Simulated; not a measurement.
Data:

```yaml
crystal:
  lattice:
    - [0.02226, 2.58878, 2.58878]
    - [2.58878, 0.02226, 2.58878]
    - [2.61104, 2.61104, 0.00000]
  atoms:
    - { symbol: Be, position: [0.00089, 0.00089, 0.99911] }
    - { symbol: Se, position: [0.24911, 0.24911, 0.25089] }
```

No spin polarisation.

Computed with an electronic-structure code, PBE, PAW, cutoff 420 eV, no spin-orbit coupling. Settings: 11×11×11 k-points, 0.05 eV Fermi–Dirac smearing.

### Question
Predict the pressure, band gap, valence-band top at Γ and space group.

### Answer
- Pressure (mean of the normal stresses, compression positive): 0.02 GPa
- Band gap: 2.60 eV
- Valence-band top at Γ (three highest levels, from the VBM): 0.00, -0.07, -0.12 eV
- Space group: Imm2 (No. 44)

The cells carry an imposed strain or load. Whether these cells are dynamically stable was not tested. The cell was made from BeSe in the zinc blende structure (space group F-43m, No. 216) by this change: tensor shear ε_xy = +0.86 %.
